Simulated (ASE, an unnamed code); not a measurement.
CoSi2, cell Co32Si64, first heated far above this temperature, then brought to it, below the measured melting point of 1599 K (tabulated, unchecked) (supercooled) [in the CHGNet run: it was liquid; mean temperature 1440 K (target 1440 K); density 4.52 g/cm³, volume +10 % from the start crystal's], 1440 K. 6 frames were taken from MD with the machine-learned potential CHGNet 0.3.0 in ASE and computed both with PBE in the unnamed code and with the machine-learned potential CHGNet 0.3.0.

| Quantity | Value |
|---|---|
| plane-wave cutoff | 420 eV |
| k-points | one point, (1/4, 1/4, 1/4) |
| Fermi-Dirac width | 0.124 eV |
| spin | not polarised; no spin-orbit coupling |

The cell was prepared with CHGNet: melt: 800 steps of 1.5 fs, 2720 K, NVT (Langevin); cool: 300 steps of 1.5 fs, 2720 to 1839 K, NVT (Langevin); cool: 400 steps of 2.0 fs, 1839 to 1440 K, Langevin with a Berendsen-type barostat every 10 steps; settle: 800 steps of 2.0 fs, 1440 K, Langevin with a Berendsen-type barostat every 10 steps; hold: 300 steps, 1440 K, NVT (Langevin) at the mean cell. Atoms moved only 2.1 Å² (mean square) in the hot stage, so mixing may be incomplete. Local magnetic moments are left out. On the run's last frame a denser k-mesh moved the forces by 0.036 eV/Å rms, the static pressure by 0.00 GPa and the free energy by 1 meV/atom, which is about how far such values are converged.

Problem. Estimate the errors of the potential against DFT for these frames.

Solution. 
* **rms force component in DFT**: 1.12 eV/Å
* **rms force difference, CHGNet less DFT**: 0.344 eV/Å
* **relative force difference**: 31 %
* **slope of CHGNet against DFT forces**: 0.88
* **rms difference of relative energies**: 9.5 meV/atom
* **spread of DFT energies over the frames**: 12.9 meV/atom
* **static pressure, CHGNet less DFT**: -3.10 GPa
* **force difference by element**: Co 0.361, Si 0.335 eV/Å
Forces are off by 31 % of their rms size. The potential was trained on another code's PBE and PBE+U relaxation paths of database crystals (MPtrj), so part of the difference is that of settings: a denser k-mesh moves the DFT forces of one frame by 0.036 eV/Å rms and its pressure by 0.00 GPa.
